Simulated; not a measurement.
For Sc (P6₂22, No. 180, 3 atoms in the conventional cell, to which a and c refer; run in a cell of 6 atoms, doubled along c; start mp-601273; another form than the element's usual one), LDA (plane waves, PAW) gives:

| Quantity | Value |
|---|---|
| equilibrium lattice constant a | 3.145 Å |
| lattice parameter c | 7.862 Å |
| bulk modulus B0 | 56.4 GPa |
| cohesive energy | 4.77 eV/atom |

Q: What does r²SCAN (plane waves, PAW) give for the same quantities?

A: 
- lattice constant a: 3.260 Å (increases by 3.7 %)
- lattice parameter c: 8.140 Å (grows by 3.5 %)
- bulk modulus: 52.3 GPa (shrinks by 7.3 %)
- cohesive energy: 3.86 eV/atom (shrinks by 0.91 eV/atom)

Changes are worked out from the printed values.

Unless a cell is named, each level is at its own relaxed cell (LDA 22.45, r²SCAN 24.98 Å³/atom).

The crystal itself was run without spin with r²SCAN; a magnetic state was not tried in these runs.

Caveats: the bulk modulus is −V dP/dV from two relaxed cells at ±2 % in volume (LDA, r²SCAN); the relaxation could not lower the start's symmetry, so the cell can be a saddle point above a distorted one (LDA, r²SCAN). The program's density-functional and Hartree–Fock values are scalar-relativistic unless marked +SOC, with PAW data made under PBE.

A start named mp-… is a Materials Project structure, which need not be a measured phase.
